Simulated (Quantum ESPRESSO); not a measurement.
Output of a Quantum ESPRESSO run (abridged):

```
     Message from routine setup:
     using ibrav=0 with symmetry is DISCOURAGED, use correct ibrav instead
     G-vector sticks info
     --------------------
     sticks:   dense  smooth     PW     G-vecs:    dense   smooth      PW
     Sum        1729    1729    541                45203    45203    8007

     bravais-lattice index     =            0
     lattice parameter (alat)  =       8.7411  a.u.
     unit-cell volume          =     514.1328 (a.u.)^3
     number of atoms/cell      =            1
     number of atomic types    =            1
     number of electrons       =         9.00
     number of Kohn-Sham states=            9
     kinetic-energy cutoff     =      75.0000  Ry
     charge density cutoff     =     300.0000  Ry
     scf convergence threshold =      1.0E-09
     mixing beta               =       0.7000
     number of iterations used =            8  plain     mixing
     Exchange-correlation= PBE
                           (   1   4   3   4   0   0   0)

     crystal axes: (cart. coord. in units of alat)
               a(1) = (  -0.577350   0.577350   0.577350 )
               a(2) = (   0.577350  -0.577350   0.577350 )
               a(3) = (   0.577350   0.577350  -0.577350 )

     reciprocal axes: (cart. coord. in units 2 pi/alat)
               b(1) = (  0.000000  0.866025  0.866025 )
               b(2) = (  0.866025  0.000000  0.866025 )
               b(3) = (  0.866025  0.866025  0.000000 )

     ./K.upf
     Pseudo is Norm-conserving + core correction, Zval =  9.0
     Using radial grid of 2222 points,  6 beta functions with:

     atomic species   valence    mass     pseudopotential
     K                 9.00    39.09830     K ( 1.00)

     48 Sym. Ops., with inversion, found

   Cartesian axes

     site n.     atom                  positions (alat units)
         1        K      tau(   1) = (   0.0000000   0.0000000   0.0000000  )

     number of k points=    72  Gaussian smearing, width (Ry)=  0.0073
                       cart. coord. in units 2pi/alat
        k(    1) = (   0.0000000   0.0000000   0.0000000), wk =   0.0011574
        k(    2) = (   0.0721688   0.0721688   0.0000000), wk =   0.0138889
        k(    3) = (   0.1443376   0.1443376   0.0000000), wk =   0.0138889
   [... 69 lines left out ...]

     Dense  grid:    45203 G-vectors     FFT dimensions: (  50,  50,  50)

     Initial potential from superposition of free atoms

     starting charge       8.9808, renormalised to       9.0000

     Self-consistent Calculation

     iteration #  1     ecut=    75.00 Ry     beta= 0.70
     Davidson diagonalization with overlap
     ethr =  1.00E-02,  avg # of iterations =  8.5

     Threshold (ethr) on eigenvalues was too large:
     Diagonalizing with lowered threshold

     Davidson diagonalization with overlap
     c_bands:  1 eigenvalues not converged
     c_bands:  1 eigenvalues not converged
     c_bands:  1 eigenvalues not converged
     c_bands:  1 eigenvalues not converged
     c_bands:  1 eigenvalues not converged
     c_bands:  1 eigenvalues not converged
     c_bands:  1 eigenvalues not converged
     c_bands:  1 eigenvalues not converged
     c_bands:  1 eigenvalues not converged
     c_bands:  1 eigenvalues not converged
     ethr =  1.44E-05,  avg # of iterations = 12.4

     total energy              =     -60.10982024 Ry
     estimated scf accuracy    <       0.00126364 Ry

     iteration #  2     ecut=    75.00 Ry     beta= 0.70
     Davidson diagonalization with overlap
     ethr =  1.40E-05,  avg # of iterations =  2.5

     total energy              =     -60.11005177 Ry
     estimated scf accuracy    <       0.00010254 Ry

     iteration #  3     ecut=    75.00 Ry     beta= 0.70
     Davidson diagonalization with overlap
     c_bands:  1 eigenvalues not converged
     c_bands:  1 eigenvalues not converged
     ethr =  1.14E-06,  avg # of iterations =  6.5

     total energy              =     -60.11006277 Ry
     estimated scf accuracy    <       0.00000666 Ry

     iteration #  4     ecut=    75.00 Ry     beta= 0.70
     Davidson diagonalization with overlap
     ethr =  7.41E-08,  avg # of iterations =  1.8

     total energy              =     -60.11006336 Ry
     estimated scf accuracy    <       0.00000006 Ry

     iteration #  5     ecut=    75.00 Ry     beta= 0.70
     Davidson diagonalization with overlap
     ethr =  6.35E-10,  avg # of iterations =  4.0

     total energy              =     -60.11006342 Ry
     estimated scf accuracy    <          4.8E-09 Ry

     iteration #  6     ecut=    75.00 Ry     beta= 0.70
     Davidson diagonalization with overlap
     ethr =  5.32E-11,  avg # of iterations =  2.2

     End of self-consistent calculation

          k = 0.0000 0.0000 0.0000 (  5481 PWs)   bands (ev):

   -30.4959 -13.9480 -13.9480 -13.9480  -0.4484   5.9077   5.9077   5.9079
     6.7840

          k = 0.0722 0.0722 0.0000 (  5589 PWs)   bands (ev):

   -30.4957 -13.9521 -13.9494 -13.9480  -0.3644   5.7795   5.7974   5.9725
     6.6324

   [... 70 blocks of this kind left out ...]

     the Fermi energy is     1.6464 ev

!    total energy              =     -60.11006342 Ry
     estimated scf accuracy    <          7.4E-12 Ry
     smearing contrib. (-TS)   =      -0.00036456 Ry
     internal energy E=F+TS    =     -60.10969886 Ry

     The total energy is F=E-TS. E is the sum of the following terms:
     one-electron contribution =     -37.51770692 Ry
     hartree contribution      =      19.32093648 Ry
     xc contribution           =     -12.70775234 Ry
     ewald contribution        =     -29.20517608 Ry

     convergence has been achieved in   6 iterations

     Forces acting on atoms (cartesian axes, Ry/au):

     atom    1 type  1   force =     0.00000000    0.00000000    0.00000000

     Total force =     0.000000     Total SCF correction =     0.000000

          total   stress  (Ry/bohr**3)                   (kbar)     P=       -1.11
  -0.00000752   0.00000000   0.00000000           -1.11        0.00        0.00
   0.00000000  -0.00000752   0.00000000            0.00       -1.11        0.00
   0.00000000   0.00000000  -0.00000752            0.00        0.00       -1.11

   JOB DONE.
```

Problem. Reconstruct the input of this run.

Solution. Other spellings and defaults could give the same log, and not every line can be read from it. The input that was run (DFT, PBE, plane waves, PseudoDojo standard norm-conserving (PBE) pseudopotentials):

```fortran
&control
 calculation = 'scf',
 prefix = 'run',
 outdir = './tmp',
 pseudo_dir = './',
 tprnfor = .true.,
 tstress = .true.,
/
&system
 ibrav = 0,
 nat = 1,
 ntyp = 1,
 ecutwfc = 75,
 occupations = 'smearing',
 smearing = 'gaussian',
 degauss = 0.0073499,
/
&electrons
 conv_thr = 1.0d-9,
/
ATOMIC_SPECIES
K     39.0983  K.upf
CELL_PARAMETERS angstrom
  -2.6705840000     2.6705840000     2.6705840000
   2.6705840000    -2.6705840000     2.6705840000
   2.6705840000     2.6705840000    -2.6705840000
ATOMIC_POSITIONS crystal
K     0.0000000000    0.0000000000    0.0000000000
K_POINTS automatic
12 12 12  0 0 0
```

The starting cell comes from a database of computed structures (which also holds hypothetical and non-ambient phases and stackings), without a prior relaxation at this level. Its lattice was rescaled by a random factor within 2.5 % of one.
